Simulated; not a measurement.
We consider cubic perovskite RbZnF₃, described by LDA (plane waves, PAW).

Numerical settings: plane-wave cutoff 520 eV, 8×8×8 k mesh, Fermi–Dirac smearing 0.01 eV, scalar-relativistic PAW data made under PBE.

Computed points:

```json
[
 {"V (Å³/atom)": "12.276", "E − E_lowest (meV/atom)": "15.96", "P (GPa)": "6.87"},
 {"V (Å³/atom)": "12.537", "E − E_lowest (meV/atom)": "6.86", "P (GPa)": "4.33"},
 {"V (Å³/atom)": "12.798", "E − E_lowest (meV/atom)": "1.69", "P (GPa)": "2.06"},
 {"V (Å³/atom)": "13.059", "E − E_lowest (meV/atom)": "0.00", "P (GPa)": "0.05"},
 {"V (Å³/atom)": "13.321", "E − E_lowest (meV/atom)": "1.42", "P (GPa)": "-1.75"},
 {"V (Å³/atom)": "13.582", "E − E_lowest (meV/atom)": "5.60", "P (GPa)": "-3.35"},
 {"V (Å³/atom)": "13.843", "E − E_lowest (meV/atom)": "12.24", "P (GPa)": "-4.77"}
]
```

Q: What bulk modulus B0 and pressure derivative B′ does a third-order Birch–Murnaghan fit give?

A: V0 = 13.066 Å³/atom, B0 = 94.9 GPa, B′ = 4.8 (fit to the energies at full precision).

Measured, for comparison: equilibrium volume per atom 14.01 Å³/atom (temperature not stated, not corrected to a static lattice; as tabulated in Moreira and Dias (2007), arXiv:cond-mat/0703451). Computed less measured: equilibrium volume per atom -6.7 %.

Note: the relaxation could not lower the start's symmetry, so the cell can be a saddle point above a distorted one; the volume lies 7 % below that of the published cell.

The computed numbers hold no vibrational or temperature effects.

The program is an electronic-structure code.
